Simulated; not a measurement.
## F on the 1x1 (111) surface of fluorite (cut with top plane F), one in a 2x2 cell, started at the site 'top Ca'

Host crystal: fluorite, with a band gap (PBE, scalar-relativistic without spin-orbit coupling).

These are r2SCAN, at the PBE geometry and the start's symmetry (plane waves to 500 eV, PAW) values and carry that method's errors.

Model: 37-atom slab, 8.0 Å thick at the start under the adsorbate (thin: gaps and levels are the slab's own), 3x3x1 mesh, Fermi-Dirac 0.01 eV, dipole correction, single point; on the structure that PBE left under its start's symmetry; spin-polarised, ending with 1.0 μB a cell, as for one unpaired electron; orders that need a larger cell were not tried, no spin-orbit, no U, no dispersion correction. The slab shows no gap over 0.04 eV on its mesh, since levels at the Fermi energy are left partly filled in this symmetric structure; this doesn't make fluorite a metal. The program's check for a lower electronic state was not made. It is one chosen start, not shown to be the lowest state of the adsorbate.

* **adsorption energy against ½ F2(g) at the same level**: 0.76 eV
* **change of the step from the bottom to the top vacuum level, against the clean slab**: 0.85 eV
* **height of the binding atom over the mean of the host atoms within 0.3 Å of the top one**: 1.542 Å
* **nearest host atoms of the binding atom**: Ca at 2.25 Å, three F at 2.80 Å

A negative adsorption energy means that the adsorbate is more stable on the surface than in its reference.
